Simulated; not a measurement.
Consider the following.

```
CELL_PARAMETERS angstrom
      4.02639     0.00000     0.00000
      0.00000     4.02639     0.00000
      0.00000     0.00000     4.02639
ATOMIC_POSITIONS crystal
  K  0.00000 0.00000 0.00000
  Nb 0.50000 0.50000 0.50000
  O  0.00000 0.50000 0.50000
  O  0.50000 0.00000 0.50000
  O  0.50000 0.50000 0.00000
```

The numbers are results of PBE, rigid bands (plane waves, PAW, scalar-relativistic), not measurements. Condition of this run: functional PBE, cell relaxed with it. Cell: cell and atoms relaxed with PBE.

Predict the hole conductivity mass (n e² τ/σ) at 300 K, by direction if it differs.

2.1 mₑ.

Predict the electron conductivity mass (n e² τ/σ) at 300 K, by direction if it differs.

0.44 mₑ.

And the band gap?

1.53 eV at this level; semilocal functionals usually fall short of the measured gap.

Rigid bands, one relaxation time for all states, no polarons. Spin-orbit coupling is left out; where it splits the top of the valence band it changes the hole mass and lowers the gap by about a third of the splitting.

KNbO3 (Pm-3m): a high-temperature phase held by its symmetry.
